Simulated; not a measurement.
Start from MgSe in the rock salt structure (space group Fm-3m, No. 225; a = 5.4496 Å). Axes: x, y, z lie along the cube axes.

Method: PBEsol (PAW; 420 eV plane waves; without spin-orbit coupling).

It is then changed as follows: an isotropic linear strain of +3.00 %; the atoms relax in the strained cell.

Predict the stress tensor and what it implies for the stiffness.

Stress of the strained cell less that of the base (GPa, compression positive):
```
  -4.79    0.00    0.00
   0.00   -4.79    0.00
   0.00    0.00   -4.79
```

Then B = −ΔP/(ΔV/V₀) with ΔV/V₀ = 0.0927 gives secant stiffness values (nonlinear terms included at this strain): B ≈ 52 GPa.

As a check, the harmonic strain energy −½ V₀ Δσ:ε is 27 meV/atom; the computed energy rise is 30 meV/atom.

Stability against distortions was not tested.
